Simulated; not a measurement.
Band structure of a (001) slab of Ru (cut from a parent of space group no. 194; 4 atoms in the cell).

```yaml
crystal:
  lattice:
    - [2.67723, 0.00000, 0.00000]
    - [-1.33862, 2.31855, 0.00000]
    - [0.00000, 0.00000, 18.40220]
  atoms:
    - { symbol: Ru, position: [0.33333, 0.66667, 0.44202] }
    - { symbol: Ru, position: [0.66667, 0.33333, 0.32605] }
    - { symbol: Ru, position: [0.33333, 0.66667, 0.67395] }
    - { symbol: Ru, position: [0.66667, 0.33333, 0.55798] }
```

Method of the run: PBE, PAW files (plane waves).

Settings: basis.ecutwfc = 420 eV; kpoints.mp_grid.grid = 11 11 1; hamiltonian.xc = pbe; hamiltonian.pseudopotentials = {kind: paw} (an earlier, softer set of the program's PAW files); scf.occupations.method = cold; scf.occupations.width = 0.1 eV; kpoints.band_path.path = [[0.0, 0.0, 0.0], [0.5, 0.0, 0.0], [0.33333333, 0.33333333, 0.0], [0.0, 0.0, 0.0]]; kpoints.band_path.npoints = 10.

The starting cell comes from a database of computed structures (which also holds hypothetical and non-ambient phases and stackings), without a prior relaxation at this level. The slab is cut from that crystal, and its faces are unrelaxed. Its lattice was rescaled in the plane by a random factor within 2.5 % of one. Spin polarisation is off.

Levels in eV from the Fermi level, bands 28 to 35:
```json
[
 {"point": "Γ", "28": "-2.17", "29": "-2.05", "30": "-2.05", "31": "-1.85", "32": "-0.84", "33": "-0.84", "34": "0.00", "35": "0.18"},
 {"point": "M", "28": "-1.02", "29": "0.12", "30": "0.17", "31": "1.06", "32": "1.38", "33": "1.54", "34": "1.73", "35": "2.06"},
 {"point": "K", "28": "-2.21", "29": "-2.18", "30": "-1.27", "31": "-0.76", "32": "0.60", "33": "0.60", "34": "0.61", "35": "1.16"}
]
```

Bands cross the Fermi level along this path, so the cell is metallic at this level.

Keys are those of the program.
